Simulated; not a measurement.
System: CdSiAs2 (I-42d, No. 122, 8 atoms in the cell; start mp-3078). Method: r²SCAN (PAW).

Run with plane-wave cutoff 560 eV, 8×8×8 k mesh, Fermi–Dirac smearing 0.01 eV, scalar-relativistic PAW data made under PBE.

Cell (relaxed at this level):

```yaml
crystal:
  lattice:
    - [-2.95767, 2.95767, 5.47173]
    - [2.95767, -2.95767, 5.47173]
    - [2.95767, 2.95767, -5.47173]
  atoms:
    - { symbol: Cd, position: [0.75000, 0.25000, 0.50000] }
    - { symbol: Cd, position: [0.00000, 0.00000, 0.00000] }
    - { symbol: Si, position: [0.25000, 0.75000, 0.50000] }
    - { symbol: Si, position: [0.50000, 0.50000, 0.00000] }
    - { symbol: As, position: [0.58457, 0.12500, 0.95957] }
    - { symbol: As, position: [0.87500, 0.83457, 0.45957] }
    - { symbol: As, position: [0.16543, 0.62500, 0.04043] }
    - { symbol: As, position: [0.37500, 0.41543, 0.54043] }
```

Q: What does this level give for the band gap?

A: 
band gap: 1.09 eV

Spin–orbit coupling is not included.

Static lattice: no zero-point or thermal effects.

A start named mp-… is a Materials Project structure, which need not be a measured phase.
